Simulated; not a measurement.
Start of a relaxation of (Sc,Ti)Al3 alloy cell Al6ScTi (Cu3Au (L1_2) type start), prepared with a machine-learned potential:

```xyz
16
Lattice="4.0440 4.0454 4.0454 -4.0440 4.0454 -4.0454 -4.0440 -4.0454 4.0454" Properties=species:S:1:pos:R:3 pbc="T T T"
Sc    -4.0440     0.0000     0.0000
Sc     0.0000     0.0000     0.0000
Ti     0.0000     0.0000     4.0454
Ti     0.0000     4.0454     0.0000
Al    -2.0220     0.0000     2.0937
Al    -2.0220     4.0454    -1.9517
Al    -2.0220     4.0454     1.9517
Al     2.0220     4.0454     1.9517
Al    -4.0440     2.0227     2.0227
Al     0.0000     2.0227     2.0227
Al    -4.0440    -2.0227     2.0227
Al    -4.0440     2.0227    -2.0227
Al    -2.0220     2.0937     0.0000
Al    -2.0220    -1.9517     4.0454
Al     2.0220     1.9517     4.0454
Al    -2.0220     1.9517     4.0454
```

Level of theory: PBE (plane waves to 420 eV, PAW). No spin–orbit coupling; the runs are not spin-polarised. Its k-point mesh 6×6×6, Fermi–Dirac width 0.05 eV.

Held fixed: nothing of the cell; free forces relaxed under 0.03 eV/Å.

Q: What does it relax into, and how much energy is released?

A: The energy falls by 0.061 eV, and the end has space group P4/mmm, which the start had and the run cannot lower.

```xyz
16
Lattice="4.0301 4.0480 4.0480 -4.0301 4.0480 -4.0480 -4.0301 -4.0480 4.0480" Properties=species:S:1:pos:R:3 pbc="T T T"
Sc    -4.0301     0.0000     0.0000
Sc     0.0000     0.0000     0.0000
Ti     0.0000     0.0000     4.0480
Ti     0.0000     4.0480     0.0000
Al    -2.0150     0.0000     2.0580
Al    -2.0150     4.0480    -1.9900
Al    -2.0150     4.0480     1.9900
Al     2.0150     4.0480     1.9900
Al    -4.0301     2.0240     2.0240
Al     0.0000     2.0240     2.0240
Al    -4.0301    -2.0240     2.0240
Al    -4.0301     2.0240    -2.0240
Al    -2.0150     2.0580     0.0000
Al    -2.0150    -1.9900     4.0480
Al     2.0150     1.9900     4.0480
Al    -2.0150     1.9900     4.0480
```
